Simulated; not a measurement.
## Habitual settings against a tight run: IrF4 (Fdd2, 10 atoms in the cell)

Self-consistent single point.

```yaml
crystal:
  lattice:
    - [0.00000, 4.85286, 2.82210]
    - [4.60011, 0.00000, 2.82210]
    - [4.60011, 4.85286, 0.00000]
  atoms:
    - { symbol: Ir, position: [0.25607, 0.25607, 0.74393], spin: 1.0 }
    - { symbol: Ir, position: [0.50607, 0.50607, 0.99393], spin: 1.0 }
    - { symbol: F, position: [0.68319, 0.77213, 0.97731] }
    - { symbol: F, position: [0.77213, 0.68319, 0.56737] }
    - { symbol: F, position: [0.68263, 0.27269, 0.47787] }
    - { symbol: F, position: [0.27269, 0.68263, 0.56681] }
    - { symbol: F, position: [0.79288, 0.20632, 0.04490] }
    - { symbol: F, position: [0.20632, 0.79288, 0.95590] }
    - { symbol: F, position: [0.29410, 0.20510, 0.04368] }
    - { symbol: F, position: [0.20510, 0.29410, 0.45712] }
```
(The spins are starting values, not results.)

Level of theory: PBEsol, PAW files made with PBE (plane waves).

Base settings: basis.ecutwfc = 420 eV; kpoints.mp_grid.grid = 5 5 5; hamiltonian.xc = pbesol; hamiltonian.pseudopotentials = {kind: paw} (the program's default PAW files); magnetization.spin_polarized = true; scf.occupations.method = fermi_dirac; scf.occupations.width = 0.136 eV.

Tight run (finer mesh or higher cutoff; not a proven limit): basis.ecutwfc: 420 eV → 590 eV; kpoints.mp_grid.grid: 5 5 5 → 7 7 7; scf.convergence.dr2_threshold: default (1e-07 eV) → 1e-09 eV. It gave Fermi level (on the code's own zero) 5.95 eV; pressure -0.73 GPa; largest force (vector length) 0.383 eV/Å; size of the cell's spin moment 1.37 μB.

Quick runs, as changes from the base:
- A: the base itself
- B: kpoints.mp_grid.grid: 5 5 5 → 4 4 4; scf.occupations.method: fermi_dirac → gaussian; scf.occupations.width: 0.136 eV → 0.5 eV; scf.convergence.dr2_threshold: default (1e-07 eV) → 0.001 eV

Energies are extrapolated to zero smearing width, which holds to low order in the width alone.

The count of work is k-points × plane waves × bands × iterations; it is no time. 

Pressures in the table are the program's without its Pulay estimate, at a fixed set of plane waves; the tight run's value above holds the estimate.

The starting cell comes from a database of computed structures (which also holds hypothetical and non-ambient phases and stackings), without a prior relaxation at this level. Its lattice was rescaled by a random factor within 2.5 % of one. The magnetic order is the one reached from the typed start; others were not searched systematically.

```
run  energy less tight (meV/atom)  pressure less tight (GPa)  largest miss in a force vector (eV/Å)  size of the net moment less tight (μB/atom)  count of work / tight
---  ----------------------------  -------------------------  -------------------------------------  -------------------------------------------  ---------------------
A                             3.9                      -0.44                                  0.007                                         0.00                   0.22
B                            -0.4                      -0.34                                  0.030                                        -0.14                   0.18
```

Run B lost its starting moments and ended non-magnetic, while run A and the tight run kept a net moment. B's small energy difference is therefore one between two magnetic states, at different smearing, and no sign that its settings are converged.

Left out of this page: 4 runs of the series outside the window shown, repeating another row's setting, or not comparable.

Keys are those of the program.
